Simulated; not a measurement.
The crystal is germanium in the diamond structure, with a very slight distortion of the cell.

Tunnelling through a barrier is set by its complex band structure: the current falls as exp(−2κd) with the smallest κ.

Here is the system:

```yaml
crystal:
  lattice:
    - [4.02917, -0.00120, 0.02929]
    - [2.01342, 3.49004, 0.02929]
    - [2.00038, 1.15497, 3.31260]
  atoms:
    - { symbol: Ge, position: [0.12483, 0.12483, 0.12514] }
    - { symbol: Ge, position: [0.87517, 0.87517, 0.87486] }
```

The cell was relaxed by PBE-D3(BJ); by r2SCAN it stands under a pressure of -1.0 GPa.

Transport runs along the normal of the first two printed cell vectors.

The gap is the functional's own, uncorrected, and κ follows it; spin-orbit coupling is left out. Mid-gap means the computed energy nearest the middle.

**Question.** Predict the band gap and the smallest decay constant κ at mid-gap from the program with r2SCAN.

**Answer.** Gap 0.21 eV on a 10×10×10 mesh; κ = 0.012 1/Å, at the zone centre.
